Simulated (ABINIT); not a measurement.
A user runs ABINIT on LiAg (Pm-3m, 2 atoms in the cell) and asks whether the run is sound. The aim is a self-consistent single point with DFT, LDA (PW92), plane waves, norm-conserving pseudopotentials (PseudoDojo nc-sr-04 LDA standard).

Cell that was meant: a = 3.1680 Å, b = 3.1680 Å, c = 3.1680 Å, α = 90.00°, β = 90.00°, γ = 90.00°.

Part of the input:

```
ecut 43
ixc 7
occopt 7
tsmear 0.03674932
nband 16
kptopt 1
ngkpt 14 14 14
```

Output, abridged:

```
 Symmetries : space group Pm -3 m (#221); Bravais cP (primitive cubic)

 -outvars: echo values of preprocessed input variables --------
   [... lines left out ...]

 getcut: wavevector=  0.0000  0.0000  0.0000  ngfft=  36  36  36
         ecut(hartree)=     43.000   => boxcut(ratio)=   2.03713

12 -1012 1 -1 1944                            pspcod,pspxc,lmax,lloc,mmax
     nproj     2     2     0

12 -1012 2 -1 1484                            pspcod,pspxc,lmax,lloc,mmax
     nproj     2     2     2

   6.68042610E+02                                ecore*ucvol(ha*bohr**3)

_setup2: Arith. and geom. avg. npw (full set) are    2889.137    2889.125
--- !BeginCycle
solver: {iscf: 7, nstep: 50, nline: 4, wfoptalg: 0, }
tolerances: {tolvrs: 1.00E-10, }
...

     iter   Etot(hartree)      deltaE(h)  residm     vres2
 ETOT  1  -161.94580910668    -1.619E+02 1.944E-01 2.601E+02
 ETOT  2  -162.05371328043    -1.079E-01 2.952E-02 2.711E+02
 ETOT  3  -162.12161414338    -6.790E-02 6.639E-03 4.845E-01
 ETOT  4  -162.12179836502    -1.842E-04 1.202E-03 1.529E-01
 ETOT  5  -162.12181885203    -2.049E-05 9.769E-04 4.112E-03
 ETOT  6  -162.12181930290    -4.509E-07 7.883E-04 1.055E-04
 ETOT  7  -162.12181931387    -1.097E-08 4.521E-04 9.740E-07
 ETOT  8  -162.12181931400    -1.352E-10 2.293E-04 4.302E-10
 ETOT  9  -162.12181931401    -3.212E-12 9.867E-05 4.733E-11
 At SCF step    9       vres2   =  4.73E-11 < tolvrs=  1.00E-10 =>converged.

 Cartesian components of stress tensor (hartree/bohr^3)
  sigma(1 1)=  1.70507697E-04  sigma(3 2)=  0.00000000E+00
  sigma(2 2)=  1.70507697E-04  sigma(3 1)=  0.00000000E+00
  sigma(3 3)=  1.70507697E-04  sigma(2 1)=  0.00000000E+00

 ----iterations are completed or convergence reached----

 reduced coordinates (array xred) for    2 atoms
       0.000000000000      0.000000000000      0.000000000000
       0.500000000000      0.500000000000      0.500000000000
 cartesian forces (eV/Angstrom) at end:
    1     -0.00000000000000    -0.00000000000000    -0.00000000000000
    2     -0.00000000000000    -0.00000000000000    -0.00000000000000
   [... lines left out ...]
 Fermi (or HOMO) energy (hartree) =   0.21933   Average Vxc (hartree)=  -0.39661
total_energy        : -1.62121819314006E+02
   [... lines left out ...]
total_energy_eV     : -4.41155905743497E+03
band_energy         : -1.92297492353390E+01
...

-Cartesian components of stress tensor (GPa)         [Pressure= -5.0165E+00 GPa]
- sigma(1 1)=  5.01650878E+00  sigma(3 2)=  0.00000000E+00
- sigma(2 2)=  5.01650878E+00  sigma(3 1)=  0.00000000E+00
- sigma(3 3)=  5.01650878E+00  sigma(2 1)=  0.00000000E+00

 Calculation completed.
```

Is anything amiss in this input, and did it matter?

The run is not sound. The fault is a smearing width that is far too large. A width of many tenths of an electronvolt moves electrons far across the Fermi level or the gap, and the free energy and its derivatives carry a large smearing term. To fix it, use a width small against the gap or band features. The run converged in 9 iterations without an error; against the sound input the free energy falls by 64.2 meV/atom and the pressure goes from -5.23 to -5.02 GPa.

The sound input it was made from differs as follows (other fixes are possible):
```diff
-tsmear 0.03674932
+tsmear 0.00999582
```

With that input, the run converged in 9 iterations: free energy E − TS -4411.43 eV; Fermi level (on the code's own zero) 6.03 eV; pressure -5.23 GPa (DFT, LDA (PW92), plane waves, norm-conserving pseudopotentials (PseudoDojo nc-sr-04 LDA standard)).

On the sound input: the starting cell comes from a database of published, mostly measured structures (it also holds non-ambient and calculated ones), without a prior relaxation at this level. With a pressure of about -5 GPa the cell is away from its equilibrium volume at this level.
